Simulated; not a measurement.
The parent structure is CdSiP₂ in the chalcopyrite structure (space group I-42d, No. 122; a = 5.644 Å, c = 10.500 Å).

Levels (PAW): PBEsol (420 eV, no spin-orbit coupling); r2SCAN (500 eV, no spin-orbit coupling); HSE06 (420 eV, no spin-orbit coupling).

At the geometry relaxed with PBEsol, these levels gave the following band gaps, in shuffled order: (a) 2.00 eV, (b) 1.24 eV, (c) 1.59 eV.

Task: Match each gap to its level.

Result: (a) HSE06; (b) PBEsol; (c) r2SCAN.

Single points use the geometry relaxed with PBEsol. Stability against distortions was not tested.
